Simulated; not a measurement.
Start of a relaxation of zinc blende InSb, (110) cell, strained to GaSb (held in plane at the lattice of GaSb) (the substrate's cell is 0.3 % off cubic on its mesh, so the two in-plane strains differ):

```yaml
crystal:
  lattice:
    - [4.39963, 0.00000, 0.00000]
    - [0.00000, 6.20110, 0.00000]
    - [0.00000, 0.00000, 4.89264]
  atoms:
    - { symbol: In, position: [0.00000, 0.00000, 0.00000] }
    - { symbol: Sb, position: [0.50000, 0.25000, 0.00000] }
    - { symbol: In, position: [0.50000, 0.50000, 0.50000] }
    - { symbol: Sb, position: [0.00000, 0.75000, 0.50000] }
```

Level of theory: PBE (plane waves to 420 eV, PAW). Scalar-relativistic, without spin–orbit coupling. Its k-point mesh 7×5×6, Fermi–Dirac width 0.01 eV.

Held fixed: cell quantities a, b, angles; free forces relaxed under 0.01 eV/Å.

What does it relax into, and how much energy is released?

The energy falls by 0.146 eV, and the end has space group Imm2, which the start had and the run cannot lower.

```yaml
crystal:
  lattice:
    - [4.39963, 0.00000, 0.00000]
    - [0.00000, 6.20110, 0.00000]
    - [0.00000, 0.00000, 4.97117]
  atoms:
    - { symbol: In, position: [0.00000, 0.98696, 0.00000] }
    - { symbol: Sb, position: [0.50000, 0.26304, 0.00000] }
    - { symbol: In, position: [0.50000, 0.48696, 0.50000] }
    - { symbol: Sb, position: [0.00000, 0.76304, 0.50000] }
```
